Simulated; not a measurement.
# A computed series for Ta: response to strain

Take Ta in the bcc (W type) structure (space group Im-3m, No. 229; a = 3.3205 Å; relaxed with 0.1 eV smearing) as the base. Axes: x, y, z lie along the cube axes.

Strains are applied to the cell and any free atomic positions relax.

The values are results of PBE/PAW, no SOC, not measurements.

Notes on the quantities. pressure: mean of the normal stresses, compression positive; energy relative to the base: free energy F.

```
case                            pressure  shortest interatomic distance  energy relative to the base
------------------------------  --------  -----------------------------  ---------------------------
base                             0.0 GPa                        2.876 Å                   0 meV/atom
uniaxial strain ε_xx = +1.11 %  -2.1 GPa                        2.886 Å                +1.8 meV/atom
uniaxial strain ε_yy = +1.26 %         …                        2.888 Å                +2.3 meV/atom
tensor shear ε_yz = −0.86 %      0.0 GPa                              …                +1.2 meV/atom
```

Problem. What belongs in the blanks?

Solution. 
- uniaxial strain ε_yy = +1.26 %, pressure: -2.4 GPa
- tensor shear ε_yz = −0.86 %, shortest interatomic distance: 2.859 Å

Whether these cells are dynamically stable was not tested. All final runs are without spin polarisation.
